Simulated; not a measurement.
```xyz
8
Lattice="3.2799 0.0000 0.0000 0.0000 5.2941 0.0000 0.0000 0.0000 18.7873" Properties=species:S:1:pos:R:3 pbc="T T T"
Zn     1.6400     5.4187     7.9577
O      1.6400     1.9340     7.4790
Zn     3.2799     2.6307     8.1661
O      3.2799     4.5732     8.4956
Zn     3.2799     5.2778    10.6213
O      3.2799     1.9261    10.2917
Zn     4.9199     2.7716    10.8297
O      4.9199     4.5811    11.3083
```

No spin polarisation.

All numbers come from Kohn–Sham DFT with the PBE functional, run with PAW and 420 eV plane waves, no SOC, earlier PAW set. k-mesh 10×6×1 (Γ-centred); smearing 0.05 eV (Fermi–Dirac). The cell is a slab with vacuum along z.

Q: What gap character does the calculation give?

A: Direct at Γ.

Q: What band gap does the calculation give?

A: 1.31 eV.

Gaps are read on the SCF mesh and a high-symmetry path. No phonon test of stability was made. The cell was made from ZnO in the wurtzite structure (space group P6_3mc, No. 186) by this change: a free-standing slab of 2 layers (8 atoms, 4 a layer) is cut normal to the y axis, with 15 Å of vacuum and the in-plane cell held at bulk.
